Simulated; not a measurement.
A user runs the program on a (001) slab of Fe3SnSb (cut from a parent of space group no. 156; 10 atoms in the cell) and asks whether the run is sound. The aim is a self-consistent single point with DFT, PBE, plane waves, PAW files.

The input file:

Input:
```yaml
crystal:
  lattice:
    - [4.244414, 0.000000, 0.000000]
    - [-2.122207, 3.675770, 0.000000]
    - [0.000000, 0.000000, 25.958600]
  atoms:
    - { symbol: Fe, position_ang: [0.000000, 0.000000, 8.884798], spin: 4.0 }
    - { symbol: Fe, position_ang: [-0.000002, 2.450515, 12.559004], spin: 4.0 }
    - { symbol: Fe, position_ang: [2.122209, 1.225255, 7.999999], spin: 4.0 }
    - { symbol: Fe, position_ang: [0.000000, 0.000000, 14.284395], spin: 4.0 }
    - { symbol: Fe, position_ang: [-0.000002, 2.450515, 17.958601], spin: 4.0 }
    - { symbol: Fe, position_ang: [2.122209, 1.225255, 13.399596], spin: 4.0 }
    - { symbol: Sn, position_ang: [0.000000, 0.000000, 11.677788] }
    - { symbol: Sn, position_ang: [0.000000, 0.000000, 17.077410] }
    - { symbol: Sb, position_ang: [-0.000002, 2.450515, 9.743612] }
    - { symbol: Sb, position_ang: [-0.000002, 2.450515, 15.143313] }
basis:
  ecutwfc: 420.0
  ecutrho_ratio: 1
kpoints:
  mp_grid: { grid: [7, 7, 1] }
hamiltonian:
  xc: pbe
  pseudopotentials: { paw: { folder: ./paw }, kind: paw }
magnetization:
  spin_polarized: true
efield:
  axis: 3
  dipole_correction: true
scf:
  occupations: { method: cold, width: 0.1 }
output:
  forces: true
  eigenvalues: true
```

Log, with long lists cut:

```
   [... lines left out ...]
WARN dft: RAYON_NUM_THREADS=1 ignored (pool sized by the plan → 1); use --threads N
Pseudopotentials: kind: paw
Pseudopotential: Fe, paw, valence charge 16
Pseudopotential: Sn, paw, valence charge 14
Pseudopotential: Sb, paw, valence charge 15
Crystal: 10 atoms, lattice volume = 404.993 Å³
Basis set: ecut = 420 eV, 7917 PW (Γ), exchange–correlation on 48×48×288 points (8 copies of the dense FFT grid, shifted against one another)
Bands: 107, of which v1, the nominal top of the filled ones, is band 77 counted from 1 (76 counted from 0)
Symmetry: 6 space group operations
k-points: 8 of 49 (time reversal used)
Initial density: superposition of atomic densities (neutral atoms: chi_scale 0, normalization atom)
Starting moments: Σ|m| = 24 μB on 6 of 10 sites
Initial wavefunctions: pseudopotential atomic-orbital guess
Eigensolver: davidson
Functional: x = pbe(κ = 0.804, μ = 0.2195149727645171), c = pbe(β = 0.06672455060314922)
SCF iter   1: F=—  HF=-51891.689780 eV  |F-HF|=—  |Δ(HF+E_count)|=         —  Δρ=5.92e-2 (↑5.40e-2 ↓5.92e-2)  dr2=1.66e1  dr2_m=1.14e1  M=15.467 μB ∫|m|=17.248 μB  β_m=0.84  ethr=3.10e-3  p=-0.001 e·Å  D=-4.56e-4 V/Å  ΔV_dip=0.01 eV  [...]
Mixer restart at iter 1: flushing history
all-band conjugate gradients solve this SCF's bands
efield: sawtooth ramp at fractional position 0.9500 (placed from the atoms, in the widest stretch of the axis that holds none …
   [... lines left out ...]
SCF 1 converged in 30 iterations: F = -51894.822858 eV  dr2 = 2.65e-8
WARN: an SCF from antiferromagnetic starting moments (-4.00, 4.00, -4.00, 4.00, -4.00, 4.00, 0.00, 0.00, 0.00, 0.00 Bohr magnetons, atom by atom) was not made, …
   [... lines left out ...]
Absolute magnetization: 15.2497 μB (∫|ρ↑−ρ↓|, with the PAW one-centre terms)
Free energy (F): -51894.822858 eV
Fermi energy:    4.002752 eV
Levels:          The Fermi level and band energies are counted from a zero that moves with the ramp; work functions are not
   [... lines left out ...]
  atom   8  Sn     0.00000000     0.00000000     0.49049431
  atom   9  Sb     0.00000000    -0.00000000    -1.00196399
  atom  10  Sb     0.00000000    -0.00000000    -0.26599061
   [... lines left out ...]
```

**Question.** Can these results be used? Check the input.

**Answer.** The run is not sound. The fault is a density cutoff or grid that is too coarse. The charge density holds wave vectors up to twice those of the orbitals (four times the energy cutoff), and augmentation charges need more still. To fix it, restore the density cutoff. The run converged in 30 iterations without an error; against the sound input the free energy goes down by 12.6 meV/atom, the largest force goes from 1.211 to 1.085 eV/Å and the size of the net moment stays at 1.29 μB/atom. The full log also holds (shortened here): “WARN basis.ecutrho_ratio = 1 (ecutrho = 420 eV) is below the records' recommended cutoff”.

The sound input it was made from differs as follows (other fixes are possible):
```diff
-  ecutrho_ratio: 1
```

With that input, the run converged in 29 iterations: free energy E − TS (on the zero of these files) -51894.6964 eV; Fermi level (on the code's own zero) 4.03 eV; largest force (vector length) 1.211 eV/Å; size of the cell's spin moment 12.89 μB (DFT, PBE, plane waves, PAW files).

On the sound input: the starting cell comes from a database of computed structures (which also holds hypothetical and non-ambient phases and stackings), without a prior relaxation at this level. The slab is cut from that crystal, and its faces are unrelaxed. Its lattice was rescaled in the plane by a random factor within 2.5 % of one. Spin-orbit coupling is off. The magnetic order is the one reached from the typed start; others were not searched systematically. The program warned that, by what it read of turns of the moments, another magnetic order lies lower. Forces in this geometry exceed 1 eV/Å.

These are the values that this program gave, and no reference: magnetic slabs can end in a higher state.
